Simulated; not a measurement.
# Al2CdS4: stress against strain

Al2CdS4 (I-4, 22.109 Å³/atom and stress up to 0.01 GPa in the relaxed cell, c along z) under a strain ε along a (axis x), the other axes held. PBEsol in a plane-wave DFT program (PAW, default set), 420 eV, 9×9×9 Γ-centred mesh, Fermi-Dirac smearing 0.05 eV; ions are relaxed, or left where forces stay under 0.02 eV/Å, within the symmetry of each cell. Stress is positive for a compressed cell.

Here s stands for strain and y for stress xx.

| strain (%) | stress xx (GPa) |
|---|---|
| -3.00 | ? |
| -1.50 | 0.91 |
| -0.75 | 0.45 |
| 0.00 | 0.00 |
| 0.75 | -0.44 |
| 1.50 | -0.87 |

**Question.** Using a straight line, estimate the missing y at s = -3.00 from the other rows, showing the fit.

**Answer.** Means: s 0, y 0.010. About the means, the sum of products is -3.3375 and the sum of squares of s is 5.6250; the slope is their ratio. Least squares gives y = 0.010 - 0.5933·s. Residuals (row less fit): 0.010, -0.005, -0.010, -0.005, 0.010; standard error 0.011 (degrees of freedom: 3). The slope gives the elastic constant C11 = 59.3 ± 0.5 GPa (± standard error of the fit, which holds the terms cut off). At the withheld row, y = 0.010 - 0.5933 × (-3.00) = 1.790 GPa. The calculation gives 1.87 GPa, 0.080 GPa above the prediction (2.9 % of the range of y in the table). The row lies outside the fitted rows, so this is an extrapolation. From the scatter of the fitted rows alone, a prediction at this place has a standard error of 0.018 GPa, so the miss is 4.4 times that.

A polynomial of degree 2 through the 8 other runs of the series gives 1.86 there, so most of the miss is curvature that the fit leaves out. The start is a cell with rounded lattice constants and positions, relaxed in I-4 before it was strained; how it stands against other phases or cation orders wasn't checked. Rows are the converged runs of the series near zero and its far end; series whose fitted rows scatter by over a few per cent of the range, as at a crossing or softening among them, aren't shown in this form, nor equations of state whose B0' disagrees with the runs' pressures. Most that stay on the fit to the last digits aren't either.
